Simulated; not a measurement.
PbI2 (model structure, started from the CdCl2 type, R-3m, No. 166, 3 atoms in the cell): volume per atom by level of theory

No measured value is used here.

```tsv
level (code)	value (Å³/atom)
PBE	49.43
PBEsol	42.55
PBE-D3(BJ)	42.21
```

Density-functional levels without +SOC have no spin–orbit coupling. The program's density-functional and Hartree–Fock values are scalar-relativistic unless marked +SOC, with PAW data made under PBE.

A model structure was made by putting elements into a prototype or built by hand; here it ended with the formula and space group of a phase in our tables.

The program is a first-principles code.
